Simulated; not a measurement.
A structure of Al-slab on TiN(111), N-ended-slab (a run towards one local minimum of the spacing) (facing Al atop N, held by symmetry; layers strained to one cell) off equilibrium:

```yaml
crystal:
  lattice:
    - [3.02495, 0.00000, 0.00000]
    - [-1.51248, 2.61969, 0.00000]
    - [0.00000, 0.00000, 34.00000]
  atoms:
    - { symbol: N, position: [0.33333, 0.66667, 0.26471] }
    - { symbol: Ti, position: [0.66667, 0.33333, 0.30054] }
    - { symbol: N, position: [0.00000, 0.00000, 0.33636] }
    - { symbol: Ti, position: [0.33333, 0.66667, 0.37219] }
    - { symbol: N, position: [0.66667, 0.33333, 0.40802] }
    - { symbol: Ti, position: [0.00000, 0.00000, 0.44385] }
    - { symbol: N, position: [0.33333, 0.66667, 0.47968] }
    - { symbol: Al, position: [0.33333, 0.66667, 0.53051] }
    - { symbol: Al, position: [0.00000, 0.00000, 0.59877] }
    - { symbol: Al, position: [0.66667, 0.33333, 0.66703] }
    - { symbol: Al, position: [0.33333, 0.66667, 0.73530] }
```

These are PBE+D3(BJ) (plane waves to 420 eV, PAW) values and carry that method's errors. No spin–orbit coupling; the runs are not spin-polarised. Its k-point mesh 18×18×1, Fermi–Dirac width 0.05 eV. A dipole correction is on.

Question: What forces act on the atoms (eV/Å, in the order given)?

Answer: 
```csv
atom,Fx,Fy,Fz
N1,0.000,0.000,4.337
Ti2,0.000,0.000,-5.454
N3,0.000,0.000,1.058
Ti4,0.000,0.000,0.320
N5,0.000,0.000,-0.019
Ti6,0.000,0.000,1.745
N7,0.000,0.000,-3.713
Al8,0.000,0.000,2.198
Al9,0.000,0.000,-0.160
Al10,0.000,0.000,-0.085
Al11,0.000,0.000,-0.229
```
